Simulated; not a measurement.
# Response to strain in Sn

Base system: Sn in the diamond structure (space group Fd-3m, No. 227; a = 6.6562 Å; relaxed with 0.1 eV smearing). Axes: x, y, z lie along the cube axes.

Strains are applied to the cell and any free atomic positions relax.

Calculations: PBE, spin-orbit coupling left out.

Notes on the quantities. energy relative to the base: free energy F.

```csv
change,energy relative to the base,volume per atom
base,0 meV/atom,36.86 Å³
tensor shear ε_xy = +1.71 %,…,36.85 Å³
tensor shear ε_xy = +2.00 %,+4.6 meV/atom,36.85 Å³
tensor shear ε_xy = +1.14 %,+1.5 meV/atom,36.86 Å³
tensor shear ε_xy = +0.29 %,+0.1 meV/atom,36.86 Å³
tensor shear ε_xy = +1.43 %,+2.4 meV/atom,36.85 Å³
tensor shear ε_xy = +0.86 %,+0.9 meV/atom,36.86 Å³
tensor shear ε_xy = +0.57 %,…,36.86 Å³
```

Complete the table.


- tensor shear ε_xy = +1.71 %, energy relative to the base: +3.4 meV/atom
- tensor shear ε_xy = +0.57 %, energy relative to the base: +0.4 meV/atom

No phonon test of stability was made.
